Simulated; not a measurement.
Abridged output:

```
Relaxation: its limit of steps is 50 (relax.max_steps)
Pseudopotential: Li, paw, valence charge 3
Pseudopotential: Nb, paw, valence charge 13
Pseudopotential: O, paw, valence charge 6
Crystal: 10 atoms, lattice volume = 106.535 Å³
Basis set: ecut = 420 eV, 2097 PW (Γ), exchange–correlation on 80×80×80 points (8 copies of the dense FFT grid, shifted against one another)
Bands: 44, of which v1, the nominal top of the filled ones, is band 34 counted from 1 (33 counted from 0)
Symmetry: 6 space group operations
k-points: 65 of 512 (time reversal used)
Functional: x = pbe(κ = 0.804, μ = 0.2195149727645171), c = pbe(β = 0.06672455060314922)
SCF iter   1: F=—  HF=-12929.443491 eV  |F-HF|=—  |Δ(HF+E_count)|=         —  Δρ=1.61e-3  dr2=1.05e-3  ethr=1.77e-3  ⟨swp⟩=6.3  Hψ=11834  notcnv=0
SCF iter   2: F=—  HF=-12929.445004 eV  |F-HF|=—  |Δ(HF+E_count)|=   1.51e-3  Δρ=8.80e-4  dr2=2.99e-4  ethr=1.55e-6  ⟨swp⟩=2.1  Hψ=5116  notcnv=0  defer=7
SCF 1 converged in 8 iterations: F = -12929.445718 eV  dr2 = 1.11e-10
relax step   1: F+E_penalty+E_count = -12929.44571813 eV  Δ(F+E_penalty+E_count) = +0.000e0 eV  max|allowed force component| = 2.929e-1 eV/Å  Δτ_max = 0.0000 Å  (8 SCF iters, accepted)
Crystal: 10 atoms, lattice volume = 106.535 Å³
SCF iter   1: F=—  HF=-12929.461299 eV  |F-HF|=—  |Δ(HF+E_count)|=         —  Δρ=1.59e-3  dr2=3.66e-3  ethr=5.06e-6  ⟨swp⟩=2.4  Hψ=8401  notcnv=0  defer=257
SCF iter   2: F=—  HF=-12929.460542 eV  |F-HF|=—  |Δ(HF+E_count)|=   7.57e-4  Δρ=8.88e-4  dr2=9.31e-4  ethr=5.06e-6  ⟨swp⟩=2.2  Hψ=2984  notcnv=0  defer=257
SCF 2 converged in 8 iterations: F = -12929.460275 eV  dr2 = 5.89e-11
relax step   2: F+E_penalty+E_count = -12929.46027547 eV  Δ(F+E_penalty+E_count) = -1.456e-2 eV  max|allowed force component| = 1.158e-1 eV/Å  Δτ_max = 0.0153 Å  (8 SCF iters, accepted)
Crystal: 10 atoms, lattice volume = 106.535 Å³
SCF iter   1: F=—  HF=-12929.462244 eV  |F-HF|=—  |Δ(HF+E_count)|=         —  Δρ=8.09e-4  dr2=7.79e-4  ethr=1.29e-5  ⟨swp⟩=2.0  Hψ=5640  notcnv=0  defer=257
SCF iter   2: F=—  HF=-12929.462097 eV  |F-HF|=—  |Δ(HF+E_count)|=   1.47e-4  Δρ=4.38e-4  dr2=2.01e-4  ethr=1.15e-6  ⟨swp⟩=1.0  Hψ=3380  notcnv=0  defer=257
SCF 3 converged in 7 iterations: F = -12929.462043 eV  dr2 = 4.47e-10
relax step   3: F+E_penalty+E_count = -12929.46204322 eV  Δ(F+E_penalty+E_count) = -1.768e-3 eV  max|allowed force component| = 3.795e-2 eV/Å  Δτ_max = 0.0073 Å  (7 SCF iters, accepted)
[...]
  atom   3  Nb    -0.00000000    -0.00000000     0.00005244
  atom   4  Nb     0.00000000    -0.00000000     0.00005244
  atom   5  O      0.00010214    -0.00015456     0.00005412
  atom   6  O      0.00008278     0.00016573     0.00005412
  atom   7  O     -0.00018492    -0.00001118     0.00005412
  atom   8  O      0.00018492    -0.00001118     0.00005412
  atom   9  O     -0.00010214    -0.00015456     0.00005412
  atom  10  O     -0.00008278     0.00016573     0.00005412
--- Stress (GPa, compression-positive) ---
        2.413526      -0.000000       0.000000
        0.000000       2.413526       0.000000
        0.000000       0.000000       2.656752
  P = ⅓ Tr σ = 2.4946 GPa (24.946 kbar)
--- Relaxed structure (6 steps of the walk, 6 accepted, 0 SCFs on fresh bases) ---
  atoms:
    - { symbol: Li, position: [0.2807171109534275, 0.2807171109534275, 0.2807171109534275] }
    - { symbol: Li, position: [0.7807171109534274, 0.7807171109534274, 0.7807171109534276] }
    - { symbol: Nb, position: [0.9992491044269595, 0.9992491044269595, 0.9992491044269595] }
    - { symbol: Nb, position: [0.4992491044269596, 0.4992491044269596, 0.49924910442695963] }
    - { symbol: O, position: [0.1063361587155906, 0.3617479967573007, 0.7190496291467214] }
    - { symbol: O, position: [0.7190496291467215, 0.10633615871559055, 0.3617479967573006] }
    - { symbol: O, position: [0.3617479967573006, 0.7190496291467215, 0.1063361587155906] }
    - { symbol: O, position: [0.2190496291467216, 0.8617479967573007, 0.6063361587155904] }
    - { symbol: O, position: [0.8617479967573006, 0.6063361587155904, 0.21904962914672166] }
    - { symbol: O, position: [0.6063361587155904, 0.21904962914672166, 0.8617479967573007] }
```

Question: What was computed, and what are the main results?

Answer: LiNbO3, 10 atoms in the cell, with DFT with PBE, PAW potentials and a 420 eV plane-wave cutoff, spin-orbit coupling left out. The last SCF converged to F = -12929.462493 eV, or -1292.9462 eV per atom, at a pressure of 2.49 GPa. The total energy compares only with runs of the same code, potentials and settings.

The cells carry an imposed strain or load. No phonon test of stability was made. The cell was made from LiNbO3 (space group R3c, No. 161) by this change: isotropic strain −0.75 %.

Keys are those of the program.
